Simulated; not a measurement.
K2Te, response to strain

Start from K$_{2}$Te in the anti-fluorite structure (space group Fm-3m, No. 225; a = 8.091 Å). Axes: x, y, z lie along the cube axes.

Strains are applied to the cell and any free atomic positions relax; under biaxial strain the out-of-plane vector relaxes too.

All numbers come from plane-wave PAW DFT at the PBEsol level (unnamed code 420 eV), without spin-orbit coupling.

Notes on the quantities. in-plane stress: mean in-plane stress (compression positive).

```tsv
variant	in-plane stress	volume per atom	gap character	band gap
base	–	44.14 Å³	–	2.16 eV
biaxial strain −3.00 %, plane normal [001], relaxed out of plane	+0.8 GPa	42.55 Å³	indirect, S → Γ	2.18 eV
biaxial strain −2.50 %, plane normal [001], relaxed out of plane	+0.7 GPa	42.81 Å³	indirect, S → Γ	2.18 eV
biaxial strain −2.00 %, plane normal [001], relaxed out of plane	+0.5 GPa	43.08 Å³	indirect, S → Γ	2.17 eV
biaxial strain −1.50 %, plane normal [001], relaxed out of plane	+0.4 GPa	43.35 Å³	indirect, S → Γ	2.17 eV
biaxial strain −1.00 %, plane normal [001], relaxed out of plane	+0.3 GPa	43.61 Å³	indirect, N → Γ	2.17 eV
biaxial strain −0.50 %, plane normal [001], relaxed out of plane	+0.1 GPa	43.88 Å³	indirect, N → Γ	2.17 eV
biaxial strain +0.50 %, plane normal [001], relaxed out of plane	-0.1 GPa	44.42 Å³	indirect, N → Γ	2.14 eV
biaxial strain +1.50 %, plane normal [001], relaxed out of plane	-0.4 GPa	44.97 Å³	indirect, N → Γ	2.10 eV
biaxial strain +3.00 %, plane normal [001], relaxed out of plane	-0.7 GPa	45.81 Å³	indirect, N → Γ	2.03 eV
```

Spin-orbit coupling, missing from the scalar runs, can matter with Te. No phonon test of stability was made. Labels are those of the standard path for the cell's own space group.
